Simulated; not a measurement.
What strain tensor (xx, yy, zz, yz, xz, xy) = (+0.38, −0.48, −1.76, −1.45, −0.27, +0.96) % does to IrO2

Start from IrO₂ in the rutile structure (space group P4_2/mnm, No. 136; a = 4.4876 Å, c = 3.1617 Å). Axes: x, y, z lie along a, b, c of the conventional cell.

The change: the symmetric strain tensor [0.0038 0.0096 -0.0027; 0.0096 -0.0048 -0.0145; -0.0027 -0.0145 -0.0176]; the atoms relax in the strained cell.

Computed with r2SCAN, PAW, 500 eV (without spin-orbit coupling), earlier PAW set. k-mesh 11×11×15 (Γ-centred); smearing 0.05 eV (Fermi–Dirac).

```tsv
quantity	base	changed	shift
space group	P4_2/mnm (No. 136)	P-1 (No. 2)	–
shortest interatomic distance	1.958 Å	1.932 Å	-0.0269 Å
energy relative to the base (free energy F)	0 meV/atom	+14 meV/atom	+14 meV/atom
pressure (mean of the normal stresses, compression positive)	0.0 GPa	7.2 GPa	+7.2 GPa
band gap	zero	zero	–
largest internal atomic displacement	–	0.024 Å	–
stress (xx, yy, zz, yz, xz, xy; compression positive) (rough)	–	(4.3, 4.8, 12.4, 3.3, 0.6, -4.6) GPa	–
```

Final structure:

```xyz
6
Lattice="4.5047 0.0431 -0.0121 0.0431 4.4661 -0.0651 -0.0085 -0.0458 3.1060" Properties=species:S:1:pos:R:3 pbc="T T T"
Ir     0.0000     0.0000     0.0000
Ir     2.2696     2.2317     1.5144
O      1.3995     1.3794    -0.0440
O      3.6452     0.8761     1.5452
O      0.8940     3.5873     1.4836
O      3.1482     3.1298    -0.0332
```

Without a gap, meshes like the base's 11×11×15 leave anisotropic stresses uncertain by several tenths of a GPa, and small strain energies with them. Whether these cells are dynamically stable was not tested. No Hubbard U is applied, and correlation can decide whether such a compound is a metal. The final runs are not spin-polarised.
